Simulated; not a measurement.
Checking a run of the unnamed code on BeCr3 (Pm-3m, 4 atoms in the cell). The aim is a self-consistent single point with DFT, PBE, plane waves, default PAW files.

This input was run:

Unnamed-code input:
```yaml
# BeCr3
crystal:
  lattice:
    - [3.539865, 0.000000, 0.000000]
    - [0.000000, 3.539865, 0.000000]
    - [0.000000, 0.000000, 3.539865]
  atoms:
    - { symbol: Cr, position: [0.000000, 0.500000, 0.500000], spin: 3.0 }
    - { symbol: Cr, position: [0.500000, 0.500000, 0.000000], spin: 3.0 }
    - { symbol: Cr, position: [0.500000, 0.000000, 0.500000], spin: 3.0 }
    - { symbol: Be, position: [0.000000, 0.000000, 0.000000] }
basis:
  ecutwfc: 170.0 eV
kpoints:
  mp_grid:
    grid: [9, 9, 9]
hamiltonian:
  xc: pbe
  pseudopotentials:
    kind: paw
magnetization:
  spin_polarized: true
scf:
  occupations:
    method: gaussian
    width: 0.1 eV
output:
  forces: true
  eigenvalues: true
  stress: true
```

Log, with long lists cut:

```
WARN basis.ecutwfc = 170 eV is below the records' recommended cutoff, and the density's cutoff is lower with it unless basis.ecutrho_ratio is high enough to …
WARN dft: RAYON_NUM_THREADS=1 ignored (pool sized by the plan → 1); use --threads N
Pseudopotentials: kind: paw
Pseudopotential: Cr, paw, valence charge 14
Pseudopotential: Be, paw, valence charge 2
Crystal: 4 atoms, lattice volume = 44.357 Å³
Basis set: ecut = 170 eV, 251 PW (Γ), exchange–correlation on 32×32×32 points (8 copies of the dense FFT grid, shifted against one another)
Bands: 32, of which v1, the nominal top of the filled ones, is band 22 counted from 1 (21 counted from 0)
Symmetry: 48 space group operations
Space group: Pm-3m (ITA 221), of the structure as read, at distance tolerance 3.5e-5 Å
Magnetic group: BNS 221.92 (UNI 1594), of the structure as read, at distance tolerance 3.5e-5 Å
k-points: 35 of 729
Initial density: superposition of atomic densities (chi_scale 0.1, normalization cell)
Starting moments: Σ|m| = 9 μB on 3 of 4 sites
Initial wavefunctions: pseudopotential atomic-orbital guess
Eigensolver: davidson
Functional: x = pbe(κ = 0.804, μ = 0.2195149727645171), c = pbe(β = 0.06672455060314922)
SCF iter   1: F=—  HF=-10209.856461 eV  |F-HF|=—  |Δ(HF+E_count)|=         —  Δρ=4.18e-1 (↑4.18e-1 ↓1.13e-1)  dr2=6.86e1  dr2_m=1.75e1  M=0.349 μB ∫|m|=0.486 μB  β_m=0.30  ethr=3.10e-3  ⟨swp⟩=5.0  Hψ=8219  notcnv=0
Mixer restart at iter 1: flushing history
all-band conjugate gradients solve this SCF's bands
preconditioner: auto → Kerker (q_TF=auto, 2.725 Å⁻¹)
   [... lines left out ...]
SCF iter  11: F=—  HF=-10167.408602 eV  |F-HF|=—  |Δ(HF+E_count)|=  9.46e-11  Δρ=6.18e-7 (↑6.18e-7 ↓4.75e-7)  dr2=4.38e-11  dr2_m=1.11e-10  M=-0.000 μB ∫|m|=0.000 μB  β_m=1.00  ethr=1.00e-12  ⟨swp⟩=2.1  Hψ=2903  notcnv=0  defer=103
SCF iter  12: F=-10167.408602 eV  HF=-10167.408602 eV  |F-HF|=3.64e-12  |Δ(HF+E_count)|=  9.09e-12  Δρ=5.57e-8 (↑3.52e-8 ↓5.57e-8)  dr2=4.55e-13  dr2_m=6.73e-13  M=-0.000 μB ∫|m|=0.000 μB  ethr=1.00e-12  ⟨swp⟩=6.0  Hψ=6480  notcnv=0
SCF 1 converged in 12 iterations: F = -10167.408602 eV  dr2 = 4.55e-13
WARN: the starting moments were not kept: the SCF closed with an absolute magnetisation of 3.8e-6 μB, where they sum to 9 μB in size (3 sites) …
   [... lines left out ...]
Absolute magnetization: 0.0000 μB (∫|ρ↑−ρ↓|, with the PAW one-centre terms)
Free energy (F): -10167.408602 eV
Fermi energy:    15.880646 eV
   [... lines left out ...]
   [... zero for the other atoms too ...]
--- Stress (GPa, compression-positive) ---
      -84.197505       0.000000       0.000000
       -0.000000     -84.197505       0.000000
       -0.000000       0.000000     -84.197505
  P = ⅓ Tr σ = -84.1975 GPa (-841.975 kbar)
  The stress holds the Pulay correction. Without it, at fixed plane waves, as pw.x and ABINIT print it: P = -747.9178 GPa
```

**Question.** Is this run sound? If not, what is wrong?

**Answer.** The run is not sound. The fault is a basis or grid far too coarse for these potentials. The error of an incomplete plane-wave basis or grid does not cancel at such settings. To fix it, restore the cutoff that the potentials need and check convergence. The run converged in 12 iterations without an error; against the sound input the free energy rises by 14.5 eV/atom and the pressure goes from -5.63 to -84.20 GPa. At a fixed set of plane waves, without the program's Pulay estimate, the pressure is -747.92 GPa against -5.70 GPa.

The sound input it was made from differs as follows (other fixes are possible):
```diff
-basis:
-  ecutwfc: 170.0 eV
```

With that input, the run converged in 11 iterations: free energy E − TS (on the zero of these files) -10225.4746 eV; Fermi level (on the code's own zero) 16.37 eV; pressure -5.63 GPa; size of the cell's spin moment 0.00 μB (DFT, PBE, plane waves, default PAW files).

On the sound input: the starting cell was generated: these elements placed on a structure prototype, without a prior relaxation; it need not be a known phase or ordering of this composition. The starting moments vanished: the run ended non-magnetic, which need not be the lowest state. The program warned that a starting moment was not kept. With a pressure of about -6 GPa the cell is away from its equilibrium volume at this level. The unnamed code's pressure includes its estimate of the finite-basis (Pulay) stress.
